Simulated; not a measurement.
Start from InP in the zinc blende structure (space group F-43m, No. 216; a = 5.9073 Å). Axes: x, y, z lie along the cube axes.

Modification: uniaxial stress, 5 GPa compression along z, with the cell and atoms free to relax against it.

Levels (PAW, earlier PAW set): r2SCAN (500 eV, no SOC); HSE06 (420 eV, no spin-orbit coupling).

The geometry is relaxed with r2SCAN.

| Quantity | Value |
|---|---|
| r2SCAN lowest conduction level above the VBM at special points | Γ 0.71 eV; M 1.11 eV; N 1.13 eV |

With HSE06 at the same geometry, the lowest conduction level above the VBM at special points goes from Γ 0.71 eV; M 1.11 eV; N 1.13 eV to Γ 1.02 eV; M 1.46 eV; N 1.51 eV.

Single points use the geometry relaxed with r2SCAN. The levels and masses belong to the bands next to the band gap. Load acts through the strain it causes; cell and atoms are relaxed under it. Stability under load was not tested beyond the relaxation. Labels are those of the standard path for the cell's own space group.
